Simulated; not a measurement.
**A constructed model of the (0001) surface of hcp Ru, a pseudomorphic layer of Ga in the host's stacking (bottom of the slab: a bare face, its two planes held)**

All values below come from PBE (plane waves to 420 eV, PAW).

Slab: 7 atoms, 13.1 Å thick at the start with caps and adatoms (thin: gaps and levels are the slab's own); k 16x16x1, smearing 0.1 eV, dipole-corrected; 2 atoms held, the rest relaxed; held to the start's symmetry, so lower structures may exist; no spin, no spin-orbit, no U. In PBE it lies 0.01 eV a 1x1 cell over the lowest computed structure of the same composition (a pseudomorphic layer of Ga in the other hollow).

```yaml
work_function_of_the_top_face: 4.40 eV
energy_released_by_relaxation: 0.015 eV
cost: around 80 core-seconds (rough)
```
